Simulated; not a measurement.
Base system: AlN in the zinc blende structure (space group F-43m, No. 216; a = 4.403 Å).

The other end (x = 1) is GaN in the zinc blende structure (space group F-43m, No. 216): 11.77 Å³/atom, gap 1.54 eV; this end may not be an ambient phase.

All numbers come from PBE, no spin-orbit coupling, earlier PAW set.

Ga replaces a fraction x of Al; each row is one arrangement (x, atoms in the cell, starting space group or random), fully relaxed.

One change was made to it. Results:

| quantity | base | after |
|---|---|---|
| volume per atom | 10.67 Å³ | 10.93 Å³ |
| mean first-shell distances | – | Al–N 1.907 Å (end compound 1.906 Å), Ga–N 1.967 Å (end compound 1.970 Å) |
| band gap | 3.31 eV | 3.15 eV |

What was done to the base?
(A) x(Ga) = 0.25, 8 atoms, R3m
(B) x(Ga) = 0.25, 8 atoms, Pmm2
(C) x(Ga) = 0.75, 8 atoms, Amm2

B, x(Ga) = 0.25, 8 atoms, Pmm2. For comparison, the band gap in the other runs: x(Ga) = 0.25, 8 atoms, R3m gives 2.95 eV; x(Ga) = 0.75, 8 atoms, Amm2 gives 2.03 eV.

Each cell is one ordered arrangement of few atoms, which overstates ordering effects compared with a random alloy. Stability against distortions was not tested. This is not the structure that AlN has at room temperature and ambient pressure. This is not the structure that GaN has at room temperature and ambient pressure.
